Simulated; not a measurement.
Cubic perovskite SrHfO3 (cubic high-temperature phase), treated with r²SCAN+rVV10 (plane waves, PAW).

Run with plane-wave cutoff 560 eV, 8×8×8 k mesh, Fermi–Dirac smearing 0.01 eV, scalar-relativistic PAW data made under PBE.

Computed at the level's own relaxed cell.

Q: Give the computed band gap and lattice constant a.

A: 
- band gap: 4.37 eV (on the SCF k mesh)
- lattice constant a: 4.108 Å

Note: the relaxation could not lower the start's symmetry, so the cell can be a saddle point above a distorted one.

Spin–orbit coupling is not included.

Computed values are for the static lattice.

The result took very roughly 50 core-seconds.
